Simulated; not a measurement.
alpha cristobalite (0 0 1) on rock-salt SrO (0 0 1) (film strained to the substrate, faces as cut)

A periodic stack without vacuum, alpha cristobalite (0 0 1) on rock-salt SrO (0 0 1) (film strained to the substrate, faces as cut): substrate slab O12Sr12, film Si8O16, surface cells [[0, -1], [2, 1]] and [[0, 1], [-1, 0]], film strained by +2.2 and +2.2 %, faces OSr/OSr and O/O as cut (like faces can put a slab off its formula).

The start was prepared with a machine-learned potential, and the result is one local minimum, with the in-plane cell held and forces under 0.04 eV/Å; the film can end far from its bulk form.

Calculation: PBE (plane waves to 420 eV, PAW). Spin–orbit coupling is left out; the runs are not spin-polarised; PBE gaps are too small against experiment. Its k-point mesh 5×5×1, Fermi–Dirac width 0.05 eV.

| Item | Value |
|---|---|
| interface area | 27.0 Å² |
| period | 28.77 Å |
| gaps between the outermost planes at the two interfaces | 1.70 and 1.70 Å |
| Si–Sr contacts across the interfaces within 1.22 times the sum of covalent radii | 10, mean 3.24 Å |
| O–Sr contacts across the interfaces within 1.22 times the sum of covalent radii | 10, mean 2.82 Å |
| O–Si contacts across the interfaces within 1.22 times the sum of covalent radii | 2, mean 1.70 Å |

```
CELL_PARAMETERS angstrom
      5.19536     0.00021    -0.01931
     -0.00012     5.19501     0.05212
     -2.48828     2.26205    28.80094
ATOMIC_POSITIONS crystal
  O  0.77814 0.94342 0.11015
  O  0.28067 0.44240 0.11156
  O  0.23214 0.98288 0.02877
  O  0.73372 0.49240 0.01252
  O  0.87163 0.85326 0.29368
  O  0.36936 0.35494 0.29033
  O  0.32603 0.89738 0.20369
  O  0.82498 0.39906 0.20033
  O  0.96818 0.75982 0.48155
  O  0.45048 0.26944 0.46526
  O  0.41603 0.80993 0.38246
  O  0.91495 0.30888 0.38388
  Sr 0.27998 0.94270 0.11114
  Sr 0.78281 0.44217 0.11271
  Sr 0.73566 0.98783 0.02037
  Sr 0.24237 0.48965 0.01426
  Sr 0.37105 0.85390 0.29242
  Sr 0.87060 0.35399 0.29220
  Sr 0.82540 0.89834 0.20182
  Sr 0.32568 0.39841 0.20159
  Sr 0.47502 0.76267 0.47974
  Sr 0.96211 0.26442 0.47368
  Sr 0.91703 0.81011 0.38131
  Sr 0.41578 0.30962 0.38289
  Si 0.38093 0.14036 0.65349
  Si 0.02603 0.73171 0.54051
  Si 0.84739 0.20519 0.59049
  Si 0.47525 0.60942 0.71601
  O  0.43221 0.33309 0.69442
  O  0.57951 0.20106 0.61405
  O  0.86353 0.46656 0.55483
  O  0.08547 0.18327 0.63046
  O  0.32250 0.73034 0.55519
  O  0.41419 0.84350 0.67568
  O  0.77578 0.62491 0.73672
  O  0.85642 0.97858 0.55468
  Si 0.50371 0.04700 0.90360
  Si 0.00627 0.64263 0.77807
  Si 0.97433 0.11171 0.84059
  Si 0.73246 0.52056 0.95355
  O  0.54866 0.27366 0.93940
  O  0.70184 0.06882 0.86362
  O  0.98544 0.40853 0.81840
  O  0.21224 0.05117 0.88006
  O  0.28612 0.62721 0.75737
  O  0.55553 0.78565 0.93926
  O  0.01418 0.52206 0.93884
  O  0.98483 0.91888 0.79970
```
